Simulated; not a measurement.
Input:

```
CELL_PARAMETERS angstrom
      2.68650     0.00000     0.00000
     -1.34325     2.32658     0.00000
      0.00000     0.00000     4.60114
ATOMIC_POSITIONS crystal
  Si 0.00000 0.00000 0.00000
  O  0.33333 0.66667 0.19900
  O  0.66667 0.33333 0.80100
```

No spin polarisation.

All numbers come from PBE-D3(BJ) (PAW; 420 eV plane waves; without spin-orbit coupling). Γ-centred 14×14×7 mesh, Fermi–Dirac width 0.05 eV.

Problem. Estimate the electron mass (principal values).

Solution. 0.37, 0.37, 0.77 mₑ (at Γ).

Problem. Predict the band gap.

Solution. 6.15 eV.

Problem. What is the computed gap character?

Solution. Indirect, K–Γ (67 % along) → Γ.

Problem. What width of the top valence band does the calculation give?

Solution. 1.24 eV.

Effective masses come from finite differences of ±0.01 Å⁻¹. Whether these cells are dynamically stable was not tested. The cell was made from PbO2 by this change: Pb → Si; the result is a hypothetical phase, not in the database extracts checked. SiO2 changed shape or symmetry markedly on relaxing and may have left the parent's structure type.
